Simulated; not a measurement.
Where the default PAW files enter, the runs use the earlier of the program's two default sets.

Consider the following.

```yaml
crystal:
  lattice:
    - [5.09418, 0.00000, 0.00000]
    - [0.87617, 5.20295, 0.00000]
    - [0.00000, 0.00000, 5.15064]
  atoms:
    - { symbol: Hf, position: [0.72386, 0.70791, 0.45806] }
    - { symbol: Hf, position: [0.27614, 0.29209, 0.54194] }
    - { symbol: Hf, position: [0.27614, 0.79209, 0.95806] }
    - { symbol: Hf, position: [0.72386, 0.20791, 0.04194] }
    - { symbol: O, position: [0.55200, 0.97858, 0.74253] }
    - { symbol: O, position: [0.44800, 0.02142, 0.25747] }
    - { symbol: O, position: [0.44800, 0.52142, 0.24253] }
    - { symbol: O, position: [0.55200, 0.47858, 0.75747] }
    - { symbol: O, position: [0.93164, 0.34625, 0.33076] }
    - { symbol: O, position: [0.06836, 0.65375, 0.66924] }
    - { symbol: O, position: [0.06836, 0.15375, 0.83076] }
    - { symbol: O, position: [0.93164, 0.84625, 0.16924] }
```

Space group of this cell: P2_1/c. The cell is taken as given; by r2SCAN its mean pressure is 3.9 GPa.

The numbers are results of r2SCAN (plane waves, PAW), not measurements.

The current runs along the normal of the first two printed vectors; no spin-orbit coupling. Scaled by the factor s: all lengths (ions clamped). Meshes 6×6×6 and 6×6 across the current in all rows.

```tsv
s	mean pressure (GPa)	slowest mid-gap decay constant κ (1/Å)
0.98	22.4	?
1.00	3.9	0.378
1.02	-10.4	0.370
```

Question: Take the slope of the slowest mid-gap decay constant κ against ln s from the two given rows, extrapolate to s = 0.98, and say what the run there gives.

Answer: Slope = (0.370 − 0.378) / ln 1.02 = -0.404 1/Å. The line gives 0.378 + (-0.404) × ln 0.98 = 0.386 1/Å. The run gives 0.384 1/Å, slightly below the line: κ rises a little less on compression than the slope from the stretched side suggests.
